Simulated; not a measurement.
Bi with two functionals, Bi → Co

Start from Bi in the A7 type structure (space group R-3m, No. 166; a = 4.5337 Å, c = 11.6538 Å (hexagonal axes)).

(Cell as relaxed with PBE-D3(BJ).)

Levels (PAW, earlier PAW set): PBE-D3(BJ) (420 eV, scalar-relativistic without spin-orbit coupling); r2SCAN+rVV10 (500 eV, without spin-orbit coupling).

Each level relaxes its own structure.

| base | PBE-D3(BJ) | r2SCAN+rVV10 |
|---|---|---|
| volume per atom | 34.57 Å³ | 35.49 Å³ |
| lattice parameter a | 4.534 Å | 4.522 Å |
| band gap | zero | zero |

Modification: every Bi is replaced by Co, then cell and atoms are relaxed.

| quantity | PBE-D3(BJ) | r2SCAN+rVV10 |
|---|---|---|
| magnetic state | ferromagnetic | ferromagnetic |
| largest site moment | 1.69 μB | 1.95 μB |
| shortest interatomic distance | 2.465 Å | 2.475 Å |

PBE-D3(BJ)'s largest site moment lies 0.26 μB below r2SCAN+rVV10's; PBE-D3(BJ)'s shortest interatomic distance lies 0.0106 Å below r2SCAN+rVV10's (0.4 %); the two agree on the magnetic state. Neither level is exact; r2SCAN+rVV10 is the comparison here, not a measurement.

Other magnetic orders, which the real material may have, were not ruled out. With Bi present, leaving out spin-orbit coupling can change the band edges. No phonon test of stability was made. Co (to Fm-3m) changed shape or symmetry markedly on relaxing and may have left the parent's structure type. This is not the structure that Co has at room temperature and ambient pressure.
